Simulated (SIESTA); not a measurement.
**A short convergence ladder for InAs (R3m, 2 atoms in the cell)**

```
InAs
1.0
    0.00000     3.02091     3.02091
    3.02091     0.00000     3.02091
    3.02091     3.02091     0.00000
In As
1 1
Direct
  0.00478   0.00478   0.00478
  0.25000   0.25000   0.25000
```

Base method: LDA PW92, numerical atomic orbitals TZP, PseudoDojo LDA standard norm-conserving potentials (rewritten from UPF to PSML) (SIESTA).

Base settings: XC.functional = LDA; XC.authors = PW92; potentials = PseudoDojo LDA standard; PAO.BasisSize = TZP; PAO.EnergyShift = 0.01 Ry; MeshCutoff = 400 Ry; kgrid.MonkhorstPack = 3 3 3; OccupationFunction = FD; ElectronicTemperature = 580.23 K; MaxSCFIterations = 150.

**The setting basis size**

Level: DFT, LDA PW92, numerical atomic orbitals TZDP, PseudoDojo LDA standard norm-conserving potentials (rewritten from UPF to PSML).

Moved along: PAO.BasisSize.

The second cell is the first with its lattice scaled by 0.98.

The mesh stays at the base's, so the ladder's end is converged at best in this setting alone.

The sets are ordered by size and need not be nested.

Only quantities that move along the ladder and can be compared are tabulated.

| basis (functions) | energy of the compressed cell less the first (meV/atom) | pressure (GPa) | largest difference of a force vector from the last step's (eV/Å) |
|---|---|---|---|
| SZ (18) | 62.62 | 4.26 | 0.104 |
| DZ (26) | 25.58 | 0.49 | 0.004 |
| SZP (28) | 53.99 | 3.44 | 0.047 |
| DZP (36) | 33.39 | 1.52 | 0.053 |
| TZP (44) | 34.72 | 1.54 | 0.048 |
| TZDP (54) | 33.43 | 1.14 | 0.000 |

Coarsest basis (functions) that holds the pressure within 1 GPa of the last step, with all finer ones: DZP (36); the step before is off by 2.3 GPa.

Coarsest basis (functions) that holds the energy of the compressed cell less the first within 2 meV/atom: not settled: the last two steps still differ by 1.3 meV/atom, over half the tolerance, so the ladder does not show it.

Coarsest basis (functions) that holds the forces within 0.02 eV/Å: not settled: the last two steps still differ by 0.048 eV/Å, over half the tolerance, so the ladder does not show it.

On the base run: the starting cell has typed, rounded lattice constants, without a prior relaxation at this level. Its lattice was rescaled by up to half a per cent. One atom was moved a little off its site on purpose. Values carry the incompleteness of an atom-centred basis. The run gives no clean gap (levels at the Fermi energy touch, overlap or are partly filled at this smearing), which alone does not show that the compound is a metal. Without a gap this mesh is coarse (it stands for a supercell whose shortest vector is 13 Å).
